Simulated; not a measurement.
## Step by step: formation energy of the neutral H_i + V_N in Si3N4 (P6₃/m)

Consider the formation energy of the neutral H_i + V_N in Si3N4 (P6₃/m). Reaction: 24 Si3N4 (P6₃/m) + 2 H2 (gas) → cell A + NH3 (gas).

A: a supercell of 168 sites of Si3N4 (P6₃/m) with one empty N site amid 3 Si; H off the lattice sites (1 Si at 1.48 Å); the closest two of these centres are 0.9 Å apart; spin state with PBE: run without spin.

The program with PAW potentials; structures come from PBE relaxations, nuclei static, no net charge. The program runs with its default PAW set. Other levels take these structures. The lattices are those relaxed with PBE, so at other levels the solids can be strained, which adds to the spread. Larger cells are relaxed from a start prepared with the learned potential CHGNet, on a coarser mesh till forces fall under 0.03 eV/Å, which some starts already meet. A dispersion term (D3(BJ), or D4 for r2SCAN) was computed beside these levels and is taken off wherever the name lacks it. The PAW files were made for PBE and serve at the other functionals too. Space groups of crystals are read within 0.01 Å. Mesh and cell size may move defect energies by 0.1 eV or more. The value holds for the reservoirs listed; other chemical potentials shift it.

Total energies of the cells in eV, at zero smearing width. They compare only within one column; the weights balance every element.

| cell | atoms | weight | PBE | RPBE |
|---|---|---|---|---|
| A: Si3N4:H_i + V_N | 168 | +1 | -82448.38174 | -82807.63851 |
| Si3N4 (P6₃/m) | 168 | −1 | -82821.68674 | -83182.35320 |
| NH3 (gas) | 4 | +1 | -432.63825 | -434.67353 |
| H2 (gas) | 2 | −2 | -31.74439 | -32.07150 |

PBE: (-82448.38174) − (-82821.68674) + (-432.63825) − 2 × (-31.74439) = 4.156 eV.

RPBE: (-82807.63851) − (-83182.35320) + (-434.67353) − 2 × (-32.07150) = 4.184 eV.
